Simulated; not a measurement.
The parent structure is CsSnI$_{3}$ in the cubic perovskite structure (space group Pm-3m, No. 221; a = 6.271 Å). Axes: x, y, z lie along the cube axes.

All numbers come from an electronic-structure code, PBE, PAW, cutoff 420 eV, no SOC.

For the base:

```
Property                     Result
------------  ---------------------
Valley order  R along ⟨111⟩ 0.45 eV
```

Perturbation: a pure shear with ε_xy = ε_yx = 0.0133; the atoms relax in the strained cell.

**Question.** Estimate the effect on the valley order and stress.

**Answer.** The valley order (the lowest conduction-band minima on the path, energy above the VBM, named in the base's zone) goes from R along ⟨111⟩ 0.45 eV to R along [111] 0.43 eV; M along [101] 0.88 eV; the stress (xx, yy, zz, yz, xz, xy; compression positive) comes out as (0.11, 0.11, 0.11, 0.00, 0.00, -0.12) GPa.

With I present, leaving out spin-orbit coupling can change the band edges. The levels and masses belong to the bands next to the band gap. Stability against distortions was not tested. Many cubic perovskites are stable only at high temperature; tilts and polar distortions were not tested.
